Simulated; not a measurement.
Step 1 of the relaxation of W vacancy + S vacancy in monolayer 1H WS2, charge 0: positions (Å) and forces (eV/Å). Computed with PBE, PAW (plane waves to 420 eV). 3×3×1 Γ-centred k-points, no spin polarisation. The relaxation began from host sites, with small random moves.

```
46
Lattice="12.7496 0.0000 0.0000 -6.3748 11.0415 0.0000 0.0000 0.0000 20.0000" Properties=species:S:1:pos:R:3:forces:R:3 pbc="T T T"
S      1.6184     0.9447     8.3800   -0.2324   -0.2969    2.3078
W     -1.5901     4.6078     9.9959    0.5016   -0.0934   -0.3187
S     -0.0547     3.6702    11.5488    0.7532    0.1168   -0.2840
S     -0.0298     3.7096     8.3857    0.1611    0.3893    0.6946
W     -3.1922     7.3685     9.9989    0.0744   -0.1877    0.1216
S     -1.5882     6.4478    11.5696   -0.1941    0.0335    0.0380
S     -1.5993     6.4343     8.4314   -0.0266    0.3361    0.0155
W     -4.8083    10.0888     9.9576    1.1343    0.9272   -0.6191
S     -3.1817     9.1967    11.5658   -0.3915    0.4929   -0.0823
S     -3.1808     9.2057     8.4330   -0.3373   -0.1197   -0.0368
W      3.1470     1.8459    10.0440    0.7342   -0.9559   -2.3487
S      4.7747     0.9163    11.5661   -0.4104    0.0212    0.1537
S      4.7775     0.9239     8.4215   -0.4096    0.3867    0.5844
W      1.5408     4.6208    10.0199   -0.4965   -0.4248   -0.9975
S      3.1385     3.7104    11.5536    0.0210   -0.5957    0.5777
S      3.1928     3.6782     8.4357   -0.4247   -0.1706    0.5063
W     -0.0001     7.3587    10.0087    0.0650    0.0947   -0.2326
S      1.5960     6.4323    11.5726    0.0041    0.3711    0.1179
S      1.5918     6.4417     8.4201   -0.0234    0.0912    0.1631
W     -1.5860    10.1217    10.0046   -0.5495    0.2358    0.0631
S     -0.0052     9.2033    11.5782    0.1056   -0.0491    0.0228
S      0.0020     9.1931     8.4320   -0.0557    0.0284   -0.0512
W      6.3691     1.8443     9.9944    0.0505    0.0018    0.0865
S      7.9739     0.9134    11.5686   -0.0468    0.1457   -0.0894
S      7.9652     0.9258     8.4227   -0.0605    0.0078    0.1453
W      4.7735     4.6032     9.9960    0.2213    0.1293   -0.0123
S      6.3786     3.6740    11.5760   -0.1581    0.0603   -0.0601
S      6.3808     3.6841     8.4232   -0.2161   -0.0149    0.0605
W      3.1857     7.3658     9.9926   -0.1341   -0.2601    0.0607
S      4.7758     6.4468    11.5670    0.0445   -0.0424    0.0363
S      4.7826     6.4480     8.4235    0.0582   -0.0909   -0.0087
W      1.5848    10.1215     9.9988    0.1401   -0.0608    0.1096
S      3.1882     9.1925    11.5693   -0.3377   -0.0626    0.0658
S      3.1798     9.2008     8.4337   -0.3997   -0.2589   -0.4609
W      9.5680     1.8471    10.0004    0.6775   -1.0001   -0.0370
S     11.2157     0.9153    11.5729   -0.4094   -0.5932   -0.7680
S     11.1776     0.8749     8.4617   -0.4718    0.2847    0.0970
W      7.9598     4.5990     9.9985    0.3017    0.1047    0.1384
S      9.5711     3.6806    11.5698   -0.0563   -0.0426   -0.0783
S      9.5587     3.6886     8.4306    0.0728   -0.1414   -0.0568
W      6.3831     7.3644    10.0010   -0.4182   -0.1684   -0.1437
S      7.9623     6.4456    11.5755    0.0885   -0.0523   -0.0292
S      7.9740     6.4468     8.4250   -0.0946   -0.0473    0.0132
W      4.7345    10.0918     9.9765    0.4378    1.3135    0.6589
S      6.3160     9.2115    11.5656    0.8074    0.3655    0.0658
S      6.3684     9.2067     8.4257   -0.0998   -0.2088   -0.1892
```

The cell's energy here lies 1.21 eV above the relaxed end, reached after 9 steps.
